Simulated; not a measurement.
Base system: Pb in the fcc (Cu type) structure (space group Fm-3m, No. 225; a = 5.034 Å). Axes: x, y, z lie along the cube axes.

All numbers come from PBE/PAW, no spin-orbit coupling.

Strains are applied to the cell and any free atomic positions relax; under biaxial strain the out-of-plane vector relaxes too.

One change was made to it. Results:

```csv
quantity,base,after
energy relative to the base (free energy F),0 meV/atom,+2.4 meV/atom
"pressure (mean of the normal stresses, compression positive)",0.0 GPa,0.9 GPa
shortest interatomic distance,3.560 Å,3.521 Å
```

Problem. Name the change that was made.
A. uniaxial strain ε_zz = −2.15 %
B. isotropic strain +1.26 %
C. isotropic strain −2.95 %
D. biaxial strain −0.81 %, plane normal [110], relaxed out of plane

Solution. A, uniaxial strain ε_zz = −2.15 %. For comparison, the energy relative to the base in the other runs: isotropic strain −2.95 % gives +36 meV/atom; biaxial strain −0.81 %, plane normal [110], relaxed out of plane gives +0.7 meV/atom; isotropic strain +1.26 % gives +5.4 meV/atom.

Without a gap, meshes like the base's 16×16×16 leave anisotropic stresses uncertain by several tenths of a GPa, and small strain energies with them. No phonon test of stability was made.
